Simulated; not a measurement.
# BeSe under a change: biaxial strain +3.00 %, plane normal [001], relaxed out of plane

The parent structure is BeSe in the zinc blende structure (space group F-43m, No. 216; a = 5.082 Å). Axes: x, y, z lie along the cube axes.

One thing is altered: biaxial strain +3.00 %, plane normal [001], relaxed out of plane (Cartesian); in-plane vectors clamped, the third vector and the atoms free.

Level of theory: LDA (PAW, scalar-relativistic without spin-orbit coupling). k-mesh 11×11×11 (Γ-centred); smearing 0.05 eV (Fermi–Dirac).

```tsv
quantity	base	changed	shift
volume per atom	16.40 Å³	16.96 Å³	+0.56 Å³
energy relative to the base (free energy F)	0 meV/atom	+13 meV/atom	+13 meV/atom
pressure (mean of the normal stresses, compression positive)	-0.01 GPa	-2.66 GPa	-2.65 GPa
band gap	2.40 eV	2.06 eV	-0.34 eV
gap character	–	indirect, Γ → M	–
smallest direct gap	4.43 eV	3.99 eV	-0.44 eV
electron mass	0.83 mₑ along k, 0.26 mₑ across (at X)	0.78 mₑ along k, 0.28 mₑ across (at M)	–
hole mass	–	0.23 mₑ out of plane, 0.44 mₑ in plane (at Γ)	–
valence-band top at Γ (three highest levels, from the VBM)	0.00, 0.00, 0.00 eV	0.00, -0.27, -0.27 eV	–
out-of-plane strain	–	-2.55 %	–
ratio −ε⊥/ε∥	–	0.85	–
mean in-plane stress (compression positive)	–	-4.0 GPa	–
```

Final structure (turned so that z lies along the plane normal):

```yaml
crystal:
  lattice:
    - [3.70105, 0.00000, 0.00000]
    - [0.00000, 3.70105, 0.00000]
    - [1.85053, -1.85053, 2.47610]
  atoms:
    - { symbol: Be, position: [0.00000, 0.00000, 0.00000] }
    - { symbol: Se, position: [0.75000, 0.75000, 0.50000] }
```

Masses are band curvatures over ±0.01 Å⁻¹ around the edge. Along k means along the line from Γ to the band edge. Stability against distortions was not tested. Labels are those of the standard path for the cell's own space group.
